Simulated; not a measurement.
## Step by step: reaction energy

Consider the reaction energy. Reaction: 1/3 AlC24 (P6/mmm) + Al (fcc) → 4/3 AlC6 (P6/mmm). The sign is products less reactants.

AlC6 (P6/mmm), 7 atoms in the cell; this is a structure built by hand that this text hasn't matched to a measured one. Conventional cell: a = b = 4.271 Å, c = 5.830 Å, α = β = 90.00°, γ = 120.00°.

AlC24 (P6/mmm), 25 atoms in the cell; this is a structure built by hand that this text hasn't matched to a measured one. Conventional cell: a = b = 8.566 Å, c = 5.109 Å, α = β = 90.00°, γ = 120.00°.

The program with PAW potentials; structures come from PBE+D3(BJ) relaxations, nuclei static, no net charge. The program runs with its default PAW set. Other levels take these structures, unless marked own geometry. The lattices are those relaxed with PBE+D3(BJ), so at other levels the solids can be strained, which adds to the spread. Larger cells are relaxed from a start prepared with the learned potential CHGNet, on a coarser mesh till forces fall under 0.03 eV/Å, which some starts already meet. A dispersion term (D3(BJ), or D4 for r2SCAN) was computed beside these levels and is taken off wherever the name lacks it.

Total energies of the cells in eV, at zero smearing width. They compare only within one column; the weights balance every element.

```json
[
 {"cell": "AlC6 (P6/mmm)", "atoms": "7", "weight": "+4", "r2SCAN": "-2047.83310", "r2SCAN+D4 (own geometry)": "-2048.47059"},
 {"cell": "AlC24 (P6/mmm)", "atoms": "25", "weight": "−1", "r2SCAN": "-6577.12901", "r2SCAN+D4 (own geometry)": "-6578.64432"},
 {"cell": "Al (fcc)", "atoms": "1", "weight": "−3", "r2SCAN": "-540.41139", "r2SCAN+D4 (own geometry)": "-540.53461"}
]
```

r2SCAN: 4 × (-2047.83310) − (-6577.12901) − 3 × (-540.41139) = 7.031 eV; dividing by 3 gives 2.34 eV.

r2SCAN+D4 (own geometry): 4 × (-2048.47059) − (-6578.64432) − 3 × (-540.53461) = 6.366 eV; dividing by 3 gives 2.12 eV.

What follows from the r2SCAN value: Per mole of the reaction as written, 2.344 eV × 96.485 = 226.2 kJ.
